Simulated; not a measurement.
What In on a Ag site, symmetric start does to AgI

Start from a 16-atom supercell of AgI in the wurtzite structure (space group P6_3mc, No. 186; a = 4.6506 Å, c = 7.5968 Å) at its relaxed geometry.

Modification: a neutral In on a Ag site, symmetric start, atoms relaxed at fixed cell.

Method: r2SCAN, without spin-orbit coupling. Γ-centred 5×5×5 mesh, Fermi–Dirac width 0.01 eV.

```yaml
pressure: 1.5 GPa (base 0.0 GPa)
largest_displacement_of_a_host_atom_from_its_site_in_the_perfect_cell: 0.89 Å
shift_of_the_substituted_atom_off_its_lattice_site: 0.43 Å
```

Final structure:

```yaml
crystal:
  lattice:
    - [9.30112, 0.00000, 0.00000]
    - [-4.65056, 8.05501, 0.00000]
    - [4.65056, 8.05501, 7.59680]
  atoms:
    - { symbol: In, position: [0.37889, 0.21223, 0.95444] }
    - { symbol: Ag, position: [0.33203, 0.66313, 0.00577] }
    - { symbol: Ag, position: [0.82532, 0.15642, 0.00577] }
    - { symbol: Ag, position: [0.82532, 0.66313, 0.00577] }
    - { symbol: Ag, position: [0.64198, 0.82527, 0.51637] }
    - { symbol: Ag, position: [0.64198, 0.30033, 0.51637] }
    - { symbol: Ag, position: [0.16692, 0.82527, 0.51637] }
    - { symbol: Ag, position: [0.16711, 0.33378, 0.49955] }
    - { symbol: I, position: [0.81460, 0.64793, 0.51874] }
    - { symbol: I, position: [0.70356, 0.03366, 0.63623] }
    - { symbol: I, position: [0.19387, 0.52398, 0.63623] }
    - { symbol: I, position: [0.19387, 0.03366, 0.63623] }
    - { symbol: I, position: [0.01218, 0.20579, 0.14102] }
    - { symbol: I, position: [0.01218, 0.66537, 0.14102] }
    - { symbol: I, position: [0.55259, 0.20579, 0.14102] }
    - { symbol: I, position: [0.53598, 0.70265, 0.13069] }
```

Cost of the whole job for the changed cell (relaxation, final SCF and bands): very roughly 110 core-minutes.

The magnetic state is the one reached from the starting moments; the real material's order can differ, and small cells can't hold many antiferromagnetic ones. In so small a cell the defect repeats every few ångströms: this is an ordered compound, not a dilute defect. The defect started on the symmetric site and kept its symmetry, so it may sit on a saddle. Starting moments died away, wholly or in part, for In on a Ag site; another magnetic solution may exist. The defect cell is spin-polarised and ends with 0.0 μB.
